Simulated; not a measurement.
Σ57 (445) [1-10] symmetric tilt, annealed from start 2, in Al (fcc)

Prepared with Mendelev's EAM (Al_mm.eam.fs) run with LAMMPS: 40 ps at 600 K, cooling over 40 ps and minimisation with the cell free along the normal, at the potential's lattice parameter; then scaled to the PBE one. Geometry as solved with the unnamed code with PBE, support functions at accuracy medium on the grid of 420 eV.

```xyz
564
Lattice="21.58 0.00 0.00 0.00 17.15 0.00 0.00 0.00 25.64" Properties=species:S:1:pos:R:3 pbc="T T T"
Al     2.27     0.92    26.46
Al     0.27     0.91     2.61
Al     4.73    16.63     0.88
Al     2.87    16.63     3.08
Al     0.93    16.63     5.05
Al     7.22     0.91     0.93
Al     5.38     0.91     3.21
Al     3.45     0.92     5.41
Al     1.53     0.92     7.49
Al     9.73    16.63     0.91
Al     7.82    16.63     3.33
Al     5.92    16.63     5.59
Al     3.95    16.63     7.80
Al     2.05    16.63    10.06
Al     0.14    16.63    12.48
Al    12.03     0.91     1.81
Al    10.17     0.91     3.77
Al     8.34     0.91     5.90
Al     6.43     0.92     7.98
Al     4.50     0.91    10.18
Al     2.65     0.91    12.46
Al    14.59    16.63     2.01
Al    12.65    16.63     4.13
Al    10.79    16.63     6.23
Al     8.94    16.63     8.34
Al     7.00    16.63    10.31
Al     5.14    16.63    12.51
Al    17.06     0.92     2.02
Al    15.15     0.92     4.34
Al    13.26     0.91     6.52
Al    11.42     0.92     8.68
Al     9.60     0.91    10.77
Al     7.61     0.92    12.57
Al    19.50    16.63     2.09
Al    17.62    16.63     4.43
Al    15.72    16.63     6.70
Al    13.83    16.63     8.96
Al    11.95    16.63    11.30
Al    10.93     0.92    13.73
Al    20.03     0.92     4.71
Al    18.19     0.91     6.87
Al    16.29     0.91     9.05
Al    14.38     0.92    11.37
Al    13.44     2.34    13.74
Al    20.66    16.63     7.16
Al    18.79    16.63     9.25
Al    16.85    16.63    11.38
Al    15.93     0.92    13.70
Al    21.28     0.91     9.62
Al    19.42     0.91    11.58
Al    18.39     2.34    13.64
Al     2.27     3.77    26.46
Al     0.27     3.77     2.61
Al     4.73     2.34     0.88
Al     2.87     2.34     3.08
Al     0.93     2.34     5.05
Al     7.23     3.77     0.92
Al     5.38     3.77     3.21
Al     3.45     3.77     5.41
Al     1.53     3.77     7.49
Al     9.73     2.34     0.91
Al     7.83     2.34     3.33
Al     5.92     2.34     5.59
Al     3.95     2.34     7.80
Al     2.05     2.34    10.06
Al     0.14     2.34    12.48
Al    12.03     3.77     1.81
Al    10.17     3.77     3.77
Al     8.34     3.77     5.90
Al     6.43     3.77     7.98
Al     4.50     3.77    10.18
Al     2.65     3.77    12.46
Al    14.59     2.34     2.01
Al    12.65     2.34     4.13
Al    10.79     2.34     6.23
Al     8.95     2.34     8.34
Al     7.00     2.34    10.31
Al     5.14     2.34    12.51
Al    17.06     3.77     2.02
Al    15.15     3.77     4.34
Al    13.26     3.77     6.52
Al    11.42     3.77     8.68
Al     9.60     3.77    10.77
Al     7.61     3.77    12.57
Al    19.50     2.34     2.09
Al    17.62     2.34     4.43
Al    15.72     2.34     6.70
Al    13.83     2.34     8.96
Al    11.95     2.34    11.30
Al    10.93     3.77    13.73
Al    20.03     3.77     4.71
Al    18.19     3.77     6.87
Al    16.29     3.77     9.05
Al    14.38     3.77    11.37
Al    13.44     5.20    13.75
Al    20.66     2.34     7.16
Al    18.79     2.34     9.25
Al    16.86     2.34    11.38
Al    15.93     3.77    13.70
Al    21.28     3.77     9.62
Al    19.42     3.77    11.58
Al    18.39     5.20    13.64
Al     2.27     6.63    26.46
Al     0.27     6.63     2.62
Al     4.73     5.20     0.88
Al     2.87     5.20     3.08
Al     0.93     5.20     5.05
Al     7.23     6.63     0.93
Al     5.38     6.63     3.21
Al     3.45     6.63     5.41
Al     1.53     6.63     7.49
Al     9.73     5.20     0.91
Al     7.82     5.20     3.33
Al     5.92     5.20     5.59
Al     3.95     5.20     7.80
Al     2.05     5.20    10.06
Al     0.14     5.20    12.48
Al    12.03     6.63     1.81
Al    10.17     6.63     3.77
Al     8.34     6.63     5.90
Al     6.43     6.63     7.98
Al     4.50     6.63    10.18
Al     2.65     6.63    12.46
Al    14.59     5.20     2.01
Al    12.66     5.20     4.13
Al    10.79     5.20     6.23
Al     8.95     5.20     8.34
Al     7.00     5.20    10.31
Al     5.14     5.20    12.51
Al    17.06     6.63     2.02
Al    15.15     6.63     4.34
Al    13.26     6.63     6.52
Al    11.42     6.63     8.68
Al     9.60     6.63    10.78
Al     7.61     6.63    12.57
Al    19.50     5.20     2.09
Al    17.62     5.20     4.43
Al    15.72     5.20     6.69
Al    13.83     5.20     8.96
Al    11.95     5.20    11.30
Al    10.93     6.63    13.72
Al    20.03     6.63     4.71
Al    18.19     6.63     6.87
Al    16.29     6.63     9.05
Al    14.38     6.63    11.37
Al    13.44     8.06    13.74
Al    20.66     5.20     7.16
Al    18.79     5.20     9.25
Al    16.85     5.20    11.37
Al    15.93     6.63    13.70
Al    21.28     6.63     9.62
Al    19.42     6.63    11.58
Al    18.39     8.06    13.64
Al     2.27     9.49    26.46
Al     0.28     9.49     2.62
Al     4.73     8.06     0.88
Al     2.87     8.06     3.08
Al     0.93     8.06     5.05
Al     7.23     9.49     0.93
Al     5.38     9.49     3.21
Al     3.45     9.49     5.41
Al     1.53     9.49     7.49
Al     9.73     8.06     0.90
Al     7.82     8.06     3.33
Al     5.92     8.06     5.59
Al     3.95     8.06     7.80
Al     2.05     8.06    10.06
Al     0.14     8.06    12.48
Al    12.03     9.49     1.81
Al    10.17     9.49     3.77
Al     8.34     9.49     5.90
Al     6.43     9.49     7.98
Al     4.50     9.49    10.18
Al     2.65     9.49    12.46
Al    14.59     8.06     2.01
Al    12.65     8.06     4.14
Al    10.79     8.06     6.23
Al     8.94     8.06     8.34
Al     7.00     8.06    10.31
Al     5.14     8.06    12.51
Al    17.06     9.49     2.02
Al    15.15     9.49     4.34
Al    13.26     9.49     6.52
Al    11.42     9.49     8.68
Al     9.60     9.49    10.78
Al     7.61     9.49    12.57
Al    19.50     8.06     2.09
Al    17.62     8.06     4.43
Al    15.72     8.06     6.69
Al    13.83     8.06     8.96
Al    11.95     8.06    11.30
Al    10.93     9.49    13.72
Al    20.03     9.49     4.71
Al    18.19     9.49     6.87
Al    16.29     9.49     9.05
Al    14.38     9.49    11.37
Al    13.44    10.92    13.74
Al    20.66     8.06     7.16
Al    18.79     8.06     9.26
Al    16.85     8.06    11.38
Al    15.93     9.49    13.70
Al    21.28     9.49     9.62
Al    19.42     9.49    11.58
Al    18.39    10.92    13.64
Al     2.27    12.35    26.46
Al     0.28    12.35     2.61
Al     4.73    10.92     0.88
Al     2.87    10.92     3.08
Al     0.93    10.92     5.05
Al     7.23    12.35     0.93
Al     5.38    12.35     3.21
Al     3.45    12.35     5.41
Al     1.53    12.35     7.49
Al     9.73    10.92     0.91
Al     7.82    10.92     3.33
Al     5.92    10.92     5.59
Al     3.95    10.92     7.80
Al     2.05    10.92    10.06
Al     0.14    10.92    12.48
Al    12.03    12.35     1.81
Al    10.17    12.35     3.77
Al     8.34    12.35     5.90
Al     6.43    12.35     7.98
Al     4.50    12.35    10.18
Al     2.65    12.35    12.46
Al    14.59    10.92     2.01
Al    12.65    10.92     4.13
Al    10.79    10.92     6.23
Al     8.94    10.92     8.34
Al     7.00    10.92    10.31
Al     5.14    10.92    12.51
Al    17.06    12.35     2.02
Al    15.15    12.35     4.34
Al    13.26    12.35     6.52
Al    11.42    12.35     8.68
Al     9.60    12.35    10.77
Al     7.61    12.35    12.57
Al    19.50    10.92     2.09
Al    17.62    10.92     4.43
Al    15.72    10.92     6.70
Al    13.83    10.92     8.96
Al    11.95    10.92    11.30
Al    10.93    12.35    13.72
Al    20.03    12.35     4.71
Al    18.19    12.35     6.87
Al    16.29    12.35     9.05
Al    14.39    12.35    11.37
Al    13.44    13.78    13.74
Al    20.66    10.92     7.16
Al    18.79    10.92     9.26
Al    16.85    10.92    11.38
Al    15.93    12.35    13.70
Al    21.28    12.34     9.62
Al    19.42    12.35    11.58
Al    18.39    13.77    13.64
Al     2.27    15.20    26.46
Al     0.28    15.20     2.61
Al     4.73    13.77     0.88
Al     2.87    13.77     3.08
Al     0.93    13.77     5.05
Al     7.22    15.20     0.93
Al     5.38    15.20     3.21
Al     3.45    15.20     5.41
Al     1.53    15.20     7.49
Al     9.73    13.77     0.91
Al     7.82    13.77     3.33
Al     5.92    13.77     5.59
Al     3.95    13.77     7.80
Al     2.05    13.77    10.06
Al     0.14    13.77    12.48
Al    12.03    15.20     1.81
Al    10.17    15.20     3.77
Al     8.34    15.20     5.90
Al     6.43    15.20     7.98
Al     4.50    15.20    10.18
Al     2.65    15.20    12.46
Al    14.59    13.78     2.02
Al    12.65    13.78     4.14
Al    10.79    13.77     6.23
Al     8.95    13.77     8.34
Al     7.00    13.78    10.31
Al     5.14    13.77    12.51
Al    17.06    15.20     2.02
Al    15.15    15.20     4.34
Al    13.26    15.20     6.52
Al    11.42    15.20     8.68
Al     9.60    15.20    10.77
Al     7.61    15.20    12.57
Al    19.50    13.78     2.09
Al    17.62    13.77     4.43
Al    15.72    13.77     6.70
Al    13.83    13.77     8.96
Al    11.95    13.77    11.30
Al    10.93    15.20    13.73
Al    20.03    15.20     4.71
Al    18.19    15.20     6.87
Al    16.29    15.20     9.05
Al    14.38    15.20    11.37
Al    13.44    16.63    13.74
Al    20.66    13.77     7.16
Al    18.79    13.77     9.26
Al    16.85    13.77    11.37
Al    15.93    15.20    13.70
Al    21.28    15.20     9.62
Al    19.42    15.20    11.58
Al    18.39    16.63    13.64
Al     1.24     2.34    24.40
Al     3.81     0.91    24.20
Al     1.87     0.91    22.07
Al     6.28     2.34    24.19
Al     4.37     2.34    21.87
Al     2.47     2.34    19.69
Al     8.71     0.92    24.11
Al     6.83     0.92    21.78
Al     4.94     0.92    19.52
Al     3.04     0.92    17.25
Al     1.16     0.91    14.91
Al    13.05     2.34    25.39
Al    11.06     2.34    23.59
Al     9.24     2.34    21.50
Al     7.40     2.34    19.34
Al     5.51     2.34    17.16
Al     3.60     2.34    14.84
Al    15.52     0.91    25.33
Al    13.66     0.91    23.13
Al    11.72     0.92    21.16
Al     9.87     0.92    19.05
Al     8.01     0.91    16.95
Al     6.07     0.91    14.83
Al    18.01     2.34    25.28
Al    16.17     2.34    23.00
Al    14.23     2.34    20.80
Al    12.32     2.34    18.72
Al    10.49     2.35    16.59
Al     8.63     2.34    14.63
Al    20.52     0.91    25.30
Al    18.61     0.91    22.88
Al    16.71     0.92    20.62
Al    14.74     0.91    18.41
Al    12.83     0.92    16.15
Al    20.96     2.34    22.44
Al    19.13     2.34    20.31
Al    17.22     2.34    18.23
Al    15.28     2.34    16.03
Al     0.00     0.91    19.98
Al    19.73     0.92    17.87
Al    17.79     0.91    15.90
Al     0.63     2.34    17.53
Al    20.39     2.34    15.43
Al     1.24     5.20    24.40
Al     3.81     3.77    24.20
Al     1.87     3.77    22.07
Al     6.28     5.20    24.19
Al     4.37     5.20    21.87
Al     2.47     5.20    19.69
Al     8.72     3.77    24.12
Al     6.83     3.77    21.78
Al     4.94     3.77    19.51
Al     3.04     3.77    17.25
Al     1.16     3.77    14.91
Al    13.06     5.20    25.39
Al    11.06     5.20    23.59
Al     9.24     5.20    21.50
Al     7.40     5.20    19.34
Al     5.51     5.20    17.16
Al     3.60     5.20    14.84
Al    15.52     3.77    25.33
Al    13.66     3.77    23.13
Al    11.72     3.77    21.16
Al     9.87     3.77    19.05
Al     8.01     3.77    16.95
Al     6.07     3.77    14.83
Al    18.01     5.20    25.28
Al    16.17     5.20    23.00
Al    14.23     5.20    20.80
Al    12.32     5.20    18.72
Al    10.49     5.20    16.59
Al     8.63     5.20    14.63
Al    20.52     3.77    25.30
Al    18.61     3.77    22.88
Al    16.71     3.77    20.62
Al    14.74     3.77    18.41
Al    12.84     3.77    16.15
Al    20.96     5.20    22.44
Al    19.13     5.20    20.31
Al    17.22     5.20    18.23
Al    15.28     5.20    16.03
Al     0.00     3.77    19.98
Al    19.73     3.77    17.87
Al    17.79     3.77    15.90
Al     0.63     5.20    17.53
Al    20.39     5.20    15.43
Al     1.24     8.06    24.40
Al     3.81     6.63    24.20
Al     1.87     6.63    22.07
Al     6.28     8.06    24.19
Al     4.37     8.06    21.87
Al     2.47     8.06    19.69
Al     8.71     6.63    24.12
Al     6.83     6.63    21.78
Al     4.94     6.63    19.51
Al     3.04     6.63    17.25
Al     1.16     6.63    14.91
Al    13.06     8.06    25.39
Al    11.06     8.06    23.59
Al     9.25     8.06    21.49
Al     7.40     8.06    19.34
Al     5.51     8.06    17.16
Al     3.60     8.06    14.84
Al    15.52     6.63    25.33
Al    13.66     6.63    23.13
Al    11.72     6.63    21.16
Al     9.87     6.63    19.05
Al     8.00     6.63    16.95
Al     6.07     6.63    14.83
Al    18.01     8.06    25.28
Al    16.17     8.06    23.00
Al    14.23     8.06    20.80
Al    12.32     8.06    18.72
Al    10.49     8.06    16.59
Al     8.63     8.06    14.63
Al    20.52     6.63    25.30
Al    18.61     6.63    22.88
Al    16.71     6.63    20.62
Al    14.74     6.63    18.41
Al    12.84     6.63    16.15
Al    20.96     8.06    22.44
Al    19.13     8.06    20.31
Al    17.22     8.06    18.23
Al    15.28     8.06    16.03
Al     0.00     6.63    19.98
Al    19.73     6.63    17.87
Al    17.79     6.63    15.90
Al     0.63     8.06    17.53
Al    20.39     8.06    15.43
Al     1.24    10.92    24.40
Al     3.81     9.49    24.20
Al     1.87     9.49    22.07
Al     6.28    10.92    24.19
Al     4.37    10.92    21.87
Al     2.47    10.92    19.69
Al     8.72     9.49    24.11
Al     6.83     9.49    21.78
Al     4.94     9.49    19.51
Al     3.04     9.49    17.25
Al     1.16     9.49    14.91
Al    13.05    10.92    25.39
Al    11.06    10.92    23.59
Al     9.25    10.92    21.50
Al     7.40    10.92    19.34
Al     5.51    10.92    17.16
Al     3.60    10.92    14.84
Al    15.52     9.49    25.33
Al    13.66     9.49    23.13
Al    11.72     9.49    21.16
Al     9.87     9.49    19.04
Al     8.00     9.49    16.95
Al     6.07     9.49    14.83
Al    18.01    10.92    25.28
Al    16.17    10.92    23.00
Al    14.23    10.92    20.80
Al    12.32    10.92    18.72
Al    10.49    10.92    16.59
Al     8.63    10.92    14.63
Al    20.52     9.49    25.30
Al    18.61     9.49    22.88
Al    16.71     9.49    20.62
Al    14.74     9.49    18.41
Al    12.84     9.49    16.15
Al    20.96    10.92    22.44
Al    19.13    10.92    20.31
Al    17.22    10.92    18.23
Al    15.28    10.92    16.03
Al     0.00     9.49    19.98
Al    19.73     9.49    17.87
Al    17.79     9.49    15.90
Al     0.63    10.92    17.53
Al    20.38    10.91    15.43
Al     1.24    13.77    24.40
Al     3.81    12.35    24.19
Al     1.87    12.35    22.07
Al     6.28    13.78    24.19
Al     4.37    13.77    21.87
Al     2.47    13.77    19.69
Al     8.72    12.34    24.12
Al     6.83    12.35    21.78
Al     4.94    12.35    19.52
Al     3.04    12.35    17.25
Al     1.16    12.34    14.91
Al    13.06    13.77    25.39
Al    11.06    13.78    23.60
Al     9.25    13.77    21.50
Al     7.40    13.78    19.34
Al     5.51    13.77    17.16
Al     3.60    13.77    14.84
Al    15.52    12.35    25.33
Al    13.66    12.35    23.13
Al    11.72    12.35    21.16
Al     9.87    12.35    19.05
Al     8.01    12.35    16.95
Al     6.07    12.35    14.83
Al    18.01    13.77    25.28
Al    16.17    13.77    23.00
Al    14.23    13.78    20.80
Al    12.32    13.77    18.72
Al    10.49    13.78    16.59
Al     8.63    13.78    14.63
Al    20.52    12.35    25.30
Al    18.61    12.34    22.88
Al    16.71    12.35    20.62
Al    14.74    12.35    18.41
Al    12.84    12.35    16.15
Al    20.96    13.77    22.44
Al    19.13    13.77    20.31
Al    17.22    13.77    18.23
Al    15.28    13.78    16.03
Al     0.01    12.34    19.98
Al    19.73    12.35    17.87
Al    17.79    12.35    15.90
Al     0.63    13.78    17.53
Al    20.38    13.77    15.43
Al     1.24    16.63    24.40
Al     3.81    15.20    24.19
Al     1.87    15.20    22.07
Al     6.28    16.63    24.19
Al     4.37    16.63    21.87
Al     2.47    16.63    19.69
Al     8.71    15.20    24.12
Al     6.83    15.20    21.78
Al     4.94    15.20    19.51
Al     3.04    15.20    17.25
Al     1.16    15.20    14.91
Al    13.06    16.63    25.39
Al    11.06    16.63    23.60
Al     9.25    16.63    21.50
Al     7.40    16.63    19.34
Al     5.51    16.63    17.16
Al     3.60    16.63    14.84
Al    15.52    15.20    25.33
Al    13.66    15.20    23.13
Al    11.72    15.20    21.16
Al     9.87    15.20    19.04
Al     8.00    15.20    16.95
Al     6.07    15.20    14.83
Al    18.01    16.63    25.28
Al    16.17    16.63    23.00
Al    14.23    16.63    20.80
Al    12.32    16.63    18.72
Al    10.49    16.63    16.59
Al     8.63    16.63    14.63
Al    20.52    15.20    25.30
Al    18.61    15.20    22.88
Al    16.71    15.20    20.62
Al    14.74    15.20    18.41
Al    12.84    15.20    16.15
Al    20.96    16.63    22.44
Al    19.13    16.63    20.31
Al    17.22    16.63    18.23
Al    15.28    16.63    16.03
Al     0.00    15.20    19.98
Al    19.73    15.20    17.87
Al    17.79    15.20    15.90
Al     0.63    16.63    17.53
Al    20.38    16.63    15.43
```
